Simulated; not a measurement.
Consider SrO in the rock salt structure (space group Fm-3m, No. 225; a = 5.160 Å). Axes: x, y, z lie along the cube axes.

Calculations: r2SCAN, scalar-relativistic without spin-orbit coupling.

Base values:

```
Item                                 Value
---------------------  -------------------
Band gap                           3.80 eV
Valence-band top at Γ  0.00, 0.00, 0.00 eV
```

Perturbation: a free-standing slab of 1 layer (2 atoms, 2 a layer) is cut normal to the z axis, with 15 Å of vacuum and the in-plane cell held at bulk; forces were under the threshold from the start, so the atoms kept their bulk positions.

How does this affect the gap character, band gap and valence-band top at Γ?

The gap character amounts to direct at Γ; the band gap falls by 1.57 eV, from 3.80 eV to 2.23 eV; the valence-band top at Γ (three highest levels, from the VBM) goes from 0.00, 0.00, 0.00 eV to 0.00, 0.00, -0.62 eV.

No phonon test of stability was made. Labels are those of the standard path for the cell's own space group.
